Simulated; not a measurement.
All values below come from PBE-D3(BJ) (plane waves to 420 eV, PAW). Electronic energies at 0 K: ends relaxed, saddle points by climbing-image NEB or a search from the band's top, no zero-point energy. Cells are small and meshes coarse, so shifts of a tenth of an eV or more with better settings are possible. Spin is allowed only where an open shell was expected (on metallic slabs mostly not); no spin-orbit coupling or Hubbard U; saddle order mostly unchecked; each end was relaxed from one prepared geometry.

Reference case. The slab is Si(100) 2x1 dimer surface, one row of 4 dimers, 5 layers, bottom layer H-capped and fixed, every top atom capped by H; cell 7.7 x 15.3 Å; two neighbouring H replaced by SH; the lower dihydride is canted and the layers over it are shifted sideways by a few tenths of an Å, alike in all states. The reaction: the surface fragment of DMZ exchanges a second ligand with a neighbouring S-H group, starting from the surface left by an earlier step (DMZ exchanges a ligand with a surface S-H group and alkane forms), after CH4 has left. Result: barrier 0.94 eV, reaction energy -1.00 eV.

Task: Now the surface is Si(100) 2x1 dimer surface, one row of 4 dimers, 5 layers, bottom layer H-capped and fixed, every top atom capped by H; cell 7.7 x 15.3 Å; two neighbouring H replaced by NH2; the lower dihydride is canted and the layers over it are shifted sideways by a few tenths of an Å, alike in all states: the surface fragment of DMZ exchanges a second ligand with a neighbouring N-H group, starting from the surface left by an earlier step (DMZ exchanges a ligand with a surface N-H group and alkane forms), after CH4 has left. How do the barrier and the reaction energy move against the reference?

Result: The barrier goes up by 0.49 eV and the reaction energy increases by 0.90 eV: barrier 1.43 eV, reaction energy -0.09 eV.

Task: Now the surface is Si(100) 2x1 dimer surface, one row of 4 dimers, 5 layers, bottom layer H-capped and fixed, every top atom capped by H; cell 7.7 x 15.3 Å; two neighbouring H replaced by OH; the lower dihydride is canted and the layers over it are shifted sideways by a few tenths of an Å, alike in all states: the surface fragment of DMZ exchanges a second ligand with a neighbouring O-H group, starting from the surface left by an earlier step (DMZ exchanges a ligand with a surface O-H group and alkane forms), after CH4 has left. How do the barrier and the reaction energy move against the reference?

Result: The barrier grows by 0.22 eV and the reaction energy grows by 0.77 eV: barrier 1.16 eV, reaction energy -0.22 eV.

Here DMZ is dimethylzinc.
